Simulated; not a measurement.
ZnSe (F-43m): electron mass 0.133 mₑ, hole mass 0.683 mₑ, dielectric constants ε∞ = 7.51 and ε₀ = 10.1, effective LO phonon energy 31 meV (band masses from r2SCAN with spin-orbit coupling, rigid bands, cell and atoms relaxed with r2SCAN; dielectric constants and zone-centre modes from LDA run with an electronic-structure code on its own relaxed cell).

Problem. Estimate a shallow donor's binding energy, its radius and the Mott density in the hydrogenic model.

Solution. E_d = 13.606 eV × m/ε₀² = 17.7 meV and a = 0.0529 nm × ε₀/m = 4.02 nm; n^(1/3) a = 0.26 gives 2.7e17 cm⁻³. The orbit spans many cells, so the model is sensible.

Problem. Bracket the exciton binding energy.

Solution. The reduced mass is 0.111 mₑ, which gives 14.8 meV with ε₀ and 26.9 meV with ε∞. The static value lies well under the phonon energy, but the other comes close to it, so the ions follow only in part and the binding energy should fall between the two.

Isotropic masses (harmonic means over directions) and a parabolic band; the masses carry the functional's gap error. LDA tends to overestimate dielectric constants, which makes the binding energies too low.
